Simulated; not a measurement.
**Convergence series on Nb₄Pd (P1, 5 atoms in the cell)**

```
CELL_PARAMETERS angstrom
      0.00000     2.22823    11.49263
      1.71330     0.00000    11.49263
      1.71330     2.22823     0.00000
ATOMIC_POSITIONS crystal
  Nb 0.39820 0.41407 0.59771
  Nb 0.59171 0.59635 0.41275
  Nb 0.80429 0.80110 0.19819
  Nb 0.20828 0.18515 0.79962
  Pd 0.99751 0.00334 0.99174
```

Level of theory: PBEsol, PAW files made with PBE (plane waves).

The starting cell comes from a database of computed structures (which also holds hypothetical and non-ambient phases and stackings), without a prior relaxation at this level. Its atoms were displaced at random from the sites of space group no. 69. Spin polarisation is off. In the base run, with a pressure of about -7 GPa the cell is away from its equilibrium volume at this level. The program's pressure includes its estimate of the finite-basis (Pulay) stress. Without a gap this mesh is coarse (it stands for a supercell whose shortest vector is 17 Å).

Held fixed: kpoints.mp_grid.grid = 6 6 6; kpoints.mp_grid.shift = 0.5 0.5 0.5; hamiltonian.xc = pbesol; hamiltonian.pseudopotentials = {kind: paw} (the program's default PAW files); scf.occupations.method = fermi_dirac; scf.occupations.width = 0.1 eV.

One setting was refined from run 1 to run 12; energies are per atom, relative to the last run.

```csv
run,ΔF (meV/atom),pressure (GPa),largest force (eV/Å),uncorrected pressure (GPa),plane waves,iterations
1,9758.6,-11.68,1.095,-341.51,415,10
2,2400.2,-3.00,0.408,-118.41,623,11
3,486.0,-6.57,0.308,-37.62,809,11
4,62.9,-7.12,0.212,-12.65,995,11
5,7.6,-7.03,0.215,-7.89,1237,12
6,1.09,-7.02,0.217,-7.07,1479,12
7,0.69,-7.02,0.217,-7.04,1737,12
8,0.32,-7.03,0.216,-7.04,2059,12
9,0.20,-7.03,0.216,-7.03,2565,12
10,0.10,-7.03,0.216,-7.03,3145,12
11,0.03,-7.03,0.216,-7.03,3977,12
12,0.00,-7.03,0.216,-7.03,4885,12
```

Q: Which keyword was swept?

A: The number of plane waves grows in a fixed cell, so it is the cutoff: basis.ecutwfc, over 170 eV, 210 eV, 250 eV, 295 eV, 335 eV, 380 eV, 420 eV, 485 eV, 545 eV, 630 eV, 735 eV, 840 eV.

Keys are those of the program.
